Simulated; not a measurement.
Faces of germanium at Δμ(Cl) = −1.6 eV, no H: the lowest computed structure of each face and its surface energy. Each slab's bottom is built like the top and closed by H; its share is half the symmetric H-closed slab's excess energy. Atoms count from the bulk crystal, ½ H2 and ½ Cl2 at 0 K; no zero-point or thermal terms; pairings within the small cells named, not the largest reconstructions. Small differences also carry the error of unlike k-meshes.

Calculation: PBE (plane waves to 420 eV, PAW).

Faces and their lowest structures: (100): 2 pairs of surface atoms bonded, Cl on every dangling bond; (110): Cl on every dangling bond; (111): Cl on every dangling bond; (115): 2 pairs of surface atoms bonded, Cl on every dangling bond.

Q: Order them by surface energy (lowest first) at the level PBE.

A: (111) (0.51 J/m²), (100) (0.56 J/m²), (115) (0.63 J/m²), (110) (0.80 J/m²)
